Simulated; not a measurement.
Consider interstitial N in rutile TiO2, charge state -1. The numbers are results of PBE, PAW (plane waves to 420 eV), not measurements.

Settings: 72 host sites, the relaxed PBE lattice, one k-point at (0.250, 0.250, 0.250), smearing 0.01 eV, spin-restricted, no image-charge correction. Static, classical nuclei. The charge state is imposed; whether it is stable for some Fermi level was not computed. Sites that were not tried may lie lower.

Barriers: single points on a 2×2×2 k-point mesh shifted by half a step at the bands' geometries.

The step: a concerted move, in which N travels most. Atoms about the jump, Cartesian Å from the middle of the jump, before and after:

```json
[
 {"atom": "N1", "x0": "0.00", "y0": "0.00", "z0": "1.47", "x1": "0.00", "y1": "0.00", "z1": "-1.47"},
 {"atom": "O2", "x0": "0.96", "y0": "1.04", "z0": "1.46", "x1": "0.40", "y1": "0.47", "z1": "1.46"},
 {"atom": "O3", "x0": "0.40", "y0": "0.47", "z0": "-1.48", "x1": "0.96", "y1": "1.04", "z1": "-1.49"},
 {"atom": "Ti4", "x0": "-0.44", "y0": "1.32", "z0": "0.00", "x1": "-0.43", "y1": "1.33", "z1": "-0.01"},
 {"atom": "Ti5", "x0": "1.83", "y0": "-0.92", "z0": "-1.49", "x1": "1.87", "y1": "-0.93", "z1": "-1.48"},
 {"atom": "O6", "x0": "2.74", "y0": "-0.08", "z0": "-0.04", "x1": "2.74", "y1": "-0.07", "z1": "0.02"},
 {"atom": "O7", "x0": "0.95", "y0": "-1.91", "z0": "-0.06", "x1": "0.95", "y1": "-1.91", "z1": "0.05"},
 {"atom": "O8", "x0": "-2.04", "y0": "0.00", "z0": "-0.06", "x1": "-2.04", "y1": "0.00", "z1": "0.04"},
 {"atom": "O9", "x0": "0.84", "y0": "2.93", "z0": "-0.08", "x1": "0.84", "y1": "2.92", "z1": "0.06"},
 {"atom": "Ti10", "x0": "1.87", "y0": "-0.93", "z0": "1.48", "x1": "1.82", "y1": "-0.93", "z1": "1.48"},
 {"atom": "O11", "x0": "-1.43", "y0": "2.26", "z0": "-1.51", "x1": "-1.39", "y1": "2.29", "z1": "-1.48"}
]
```

Q: Where do these atoms stand at the saddle point, and how high is it? The start and end are mirror images across z = 0, so the saddle point has an equally high mirror twin; give either one.

A: 
```tsv
atom	x	y	z
N1	0.56	0.32	-0.17
O2	0.49	0.40	1.58
O3	0.42	0.45	-1.95
Ti4	-0.71	1.61	-0.04
Ti5	1.70	-0.84	-1.29
O6	2.94	-0.16	0.05
O7	1.04	-2.06	0.04
O8	-2.05	0.05	-0.02
O9	0.84	2.93	-0.01
Ti10	1.94	-1.00	1.67
O11	-1.47	2.35	-1.59
```
It lies 2.02 eV above the start and 2.02 eV above the end. The saddle point's order was not checked.
